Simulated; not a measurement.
Functionals compared on the (010) surface of theta Al2O3 (a metastable polymorph) in its 1x1 cell (cut with top plane 4 Al + 6 O, bottom plane 4 Al + 6 O), outermost plane spacing 1.47 Å in the ideal cut, in the program (plane waves, PAW). The structure was relaxed with PBE; the other rows are single points on it. Cutoff 420 eV (500 eV for r2SCAN).

Slab: 90 atoms, Al36O54, 11.8 Å thick at the start; k 5x3x1, smearing 0.025 eV, dipole-corrected; all atoms relaxed; symmetry of the start imposed; no spin, no spin-orbit, no U. These notes are the PBE run's.

| functional | gap of the slab on its k-mesh (eV) | highest filled level below the top vacuum level (eV) | rough cost of the single point |
|---|---|---|---|
| PBE | 2.51 | 5.65 | – |
| LDA | 2.43 | 6.00 | around 15 core-minutes (rough) |
| PBEsol | 2.48 | 5.71 | around 9 core-minutes (rough) |
| RPBE | 2.58 | 5.50 | around 10 core-minutes (rough) |
| r2SCAN | … | … | roughly 16 core-minutes |

Question: Complete the blanks.

Answer: 
- r2SCAN, gap of the slab on its k-mesh (eV): 3.13
- r2SCAN, highest filled level below the top vacuum level (eV): 5.95

The program is a quantum-chemistry and plane-wave code.
